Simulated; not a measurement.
One base run on MoSe₂ (R3m, 3 atoms in the cell) and variants with one or two settings moved

```yaml
crystal:
  lattice:
    - [1.66579, 0.96174, 6.44967]
    - [-1.66579, 0.96174, 6.44967]
    - [0.00000, -1.92348, 6.44967]
  atoms:
    - { symbol: Mo, position: [0.00000, 0.00000, 0.00000] }
    - { symbol: Se, position: [0.75230, 0.75230, 0.75230] }
    - { symbol: Se, position: [0.58100, 0.58100, 0.58100] }
```

Base run A: the program with r2SCAN, default PAW files made with PBE, self-consistent single point.

Its settings: basis.ecutwfc = 36.7 Ry; kpoints.mp_grid.grid = 9 9 9; hamiltonian.xc = r2scan; hamiltonian.pseudopotentials = {kind: paw} (the program's default PAW files); scf.occupations.method = cold; scf.occupations.width = 0.0147 Ry.

The starting cell was generated: these elements placed on a structure prototype, without a prior relaxation; it need not be a known phase or ordering of this composition. The program's pressure includes its estimate of the finite-basis (Pulay) stress. The cutoff lies below the one recommended for these files.

ΔF is the free energy per atom less that of run A. A dash stands where there is no value to compare (another energy zero or no entropy term, no result, no spin, no clean gap, or a mesh too coarse for one). 

Runs E sample the zone with one or two k-points, far too few for so small a cell.

Runs:
- B: scf.occupations.width: 0.0147 Ry → 0.0018 Ry
- C: kpoints.mp_grid.grid: 9 9 9 → 8 8 8; width narrowed by the program to 0.1500 eV
- D: scf.convergence.dr2_threshold: default (1e-07 eV) → 0.001 eV; width narrowed by the program to 0.1460 eV
- E: 2 x 2 x 1 supercell at the zone centre alone; kpoints.mp_grid.grid: 9 9 9 → 1 1 1
- F: scf.mixing.algorithm: default (the program chose MSR1) → anderson; scf.mixing.beta: default → 0.05; width narrowed by the program to 0.1460 eV
- G: scf.mixing.algorithm: default (the program chose MSR1) → anderson; width narrowed by the program to 0.1460 eV
- H: scf.mixing.preconditioner: default (the program chose Resta) → kerker_dos; width narrowed by the program to 0.1460 eV

| run | ΔF (meV/atom) | pressure (GPa) | largest force (eV/Å) | gap on the mesh (eV) | k-points | valence electrons |
|---|---|---|---|---|---|---|
| A | 0.00 | -0.41 | 0.234 | 1.001 | 85 | 46 |
| B | 0.00 | -0.41 | 0.234 | 1.001 | 85 | 46 |
| C | 0.04 | -0.41 | 0.234 | – | 65 | 46 |
| D | 0.00 | -0.41 | 0.234 | 1.001 | 85 | 46 |
| E | 359.1 | 2.04 | 0.327 | – | 1 | 184 |
| F | 0.00 | -0.41 | 0.234 | 1.001 | 85 | 46 |
| G | 0.00 | -0.41 | 0.234 | 1.001 | 85 | 46 |
| H | 0.00 | -0.41 | 0.234 | 1.001 | 85 | 46 |

Run E against A: The free energy rises by 359 meV/atom, the pressure goes from -0.41 to 2.04 GPa and the largest force goes from 0.234 to 0.327 eV/Å.

Run D against A: The free energy stays essentially unchanged (within 1 meV/atom), the pressure stays at -0.41 GPa, the largest force stays at 0.234 eV/Å and the gap on the mesh stays at 1.001 eV.

Run B against A: The free energy is nearly the same (within 1 meV/atom), the pressure stays at -0.41 GPa, the largest force stays at 0.234 eV/Å and the gap on the mesh stays at 1.001 eV.

Keys are those of the program.
